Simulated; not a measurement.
Start of a relaxation of (Sn)7/(AlSb)7 zinc blende (110) superlattice on AlSb (the substrate's cell is 0.1 % off cubic on its mesh, so the two in-plane strains differ):

```
CELL_PARAMETERS angstrom
      4.40354     0.00000     0.00000
      0.00000     6.21988     0.00000
      0.00000     0.00000    32.59117
ATOMIC_POSITIONS crystal
  Sn 0.00000 0.00000 0.00000
  Sn 0.50000 0.25000 0.00000
  Sn 0.50000 0.50000 0.07530
  Sn 0.00000 0.75000 0.07530
  Sn 0.00000 0.00000 0.15060
  Sn 0.50000 0.25000 0.15060
  Sn 0.50000 0.50000 0.22590
  Sn 0.00000 0.75000 0.22590
  Sn 0.00000 0.00000 0.30120
  Sn 0.50000 0.25000 0.30120
  Sn 0.50000 0.50000 0.37650
  Sn 0.00000 0.75000 0.37650
  Sn 0.00000 0.00000 0.45180
  Sn 0.50000 0.25000 0.45180
  Al 0.50000 0.50000 0.52323
  Sb 0.00000 0.75000 0.52323
  Al 0.00000 0.00000 0.59078
  Sb 0.50000 0.25000 0.59078
  Al 0.50000 0.50000 0.65834
  Sb 0.00000 0.75000 0.65834
  Al 0.00000 0.00000 0.72590
  Sb 0.50000 0.25000 0.72590
  Al 0.50000 0.50000 0.79346
  Sb 0.00000 0.75000 0.79346
  Al 0.00000 0.00000 0.86101
  Sb 0.50000 0.25000 0.86101
  Al 0.50000 0.50000 0.92857
  Sb 0.00000 0.75000 0.92857
```

Level of theory: PBE (plane waves to 420 eV, PAW). Spin–orbit coupling is left out. Its k-point mesh 7×5×1, Fermi–Dirac width 0.01 eV.

Held fixed: cell quantities a, b, angles; free forces relaxed under 0.02 eV/Å.

What does it relax into, and how much energy is released?

The energy falls by 0.752 eV, and the end has space group Pmm2, which the start had and the run cannot lower.

```
CELL_PARAMETERS angstrom
      4.40354     0.00000     0.00000
      0.00000     6.21988     0.00000
      0.00000     0.00000    32.79417
ATOMIC_POSITIONS crystal
  Sn 0.00000 0.99143 0.00083
  Sn 0.50000 0.26817 0.99619
  Sn 0.50000 0.47371 0.07357
  Sn 0.00000 0.75049 0.07483
  Sn 0.00000 0.97867 0.15010
  Sn 0.50000 0.25515 0.14990
  Sn 0.50000 0.47817 0.22590
  Sn 0.00000 0.75456 0.22590
  Sn 0.00000 0.97867 0.30170
  Sn 0.50000 0.25515 0.30190
  Sn 0.50000 0.47371 0.37823
  Sn 0.00000 0.75049 0.37697
  Sn 0.00000 0.99143 0.45097
  Sn 0.50000 0.26817 0.45561
  Al 0.50000 0.50521 0.52411
  Sb 0.00000 0.75117 0.52584
  Al 0.00000 0.00917 0.59193
  Sb 0.50000 0.25704 0.59156
  Al 0.50000 0.50635 0.65878
  Sb 0.00000 0.75606 0.65873
  Al 0.00000 0.00598 0.72590
  Sb 0.50000 0.25606 0.72590
  Al 0.50000 0.50635 0.79302
  Sb 0.00000 0.75606 0.79307
  Al 0.00000 0.00917 0.85987
  Sb 0.50000 0.25704 0.86024
  Al 0.50000 0.50521 0.92769
  Sb 0.00000 0.75117 0.92596
```
